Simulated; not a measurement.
Surface: beta-cristobalite SiO2(111) with single silanols, 2x2 cell, lowest Si atoms H-capped and held; cell 10.3 x 10.3 Å at 60°; in-plane lattice constant set by hand; about 7 Å thick over the host's atoms, 24 atoms held. Computed with PBE-D3(BJ) (plane waves to 420 eV, PAW). k mesh 1 x 1 x 1. The slab states were run without spin polarisation. No spin-orbit coupling. No Hubbard U. Results hold for this slab, coverage and mesh. No zero-point or entropy terms are included. Each state was relaxed from one prepared geometry.

One WCl6 a cell is brought to beta-cristobalite SiO2(111) with single silanols. Relaxed result near the molecule:

```
atom    x (Å)  y (Å)   z (Å)
------  -----  -----  ------
H(49)   9.615  0.244   9.760
H(51)   6.950  4.144   9.808
W(a0)   7.591  2.109  12.737
Cl(a1)  6.041  3.698  12.027
Cl(a2)  9.095  0.514  13.434
Cl(a3)  9.308  3.431  11.995
Cl(a4)  5.846  0.803  13.485
Cl(a5)  7.455  1.109  10.678
Cl(a6)  7.686  3.142  14.795
```

Q: What is the adsorption energy against the free WCl6 and the slab before, and how much of it is dispersion?

A: -0.38 eV (negative: bound); the D3 term gives -0.38 eV of it. Its closest contacts to the rest of the cell: Cl(a1)...H(51) 2.44 Å, Cl(a5)...H(49) 2.50 Å, Cl(a5)...H(51) 3.20 Å.

The cristobalite slab is an idealised model of a hydroxylated silica surface, not a relaxed bulk phase.
